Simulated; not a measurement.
Consider SnO (space group P4/nmm, No. 129; a = 3.769 Å, c = 4.557 Å; layered, stacked along the Cartesian z axis; relaxed with 0.1 eV smearing). Axes: x, y, z lie along a, b, c of the conventional cell.

The values are results of plane-wave PAW DFT at the PBEsol-D3(BJ) level (unnamed code 420 eV), scalar-relativistic without spin-orbit coupling, not measurements.

Modification: the cell is scaled by 1.0180 in all directions; the atoms relax in the strained cell.

**Question.** Predict the stress tensor and what it implies for the stiffness.

**Answer.** Stress of the strained cell less that of the base (GPa, compression positive):
```
   -3.4     0.0     0.0
    0.0    -3.4     0.0
    0.0     0.0    -1.5
```

Then B = −ΔP/(ΔV/V₀) with ΔV/V₀ = 0.0550 gives secant stiffness values (nonlinear terms included at this strain): B (at held cell shape, above the free-shape value) ≈ 50 GPa.

As a check, the harmonic strain energy −½ V₀ Δσ:ε is 7.6 meV/atom; the computed energy rise is 8.0 meV/atom.

Stability against distortions was not tested. The final runs are not spin-polarised.
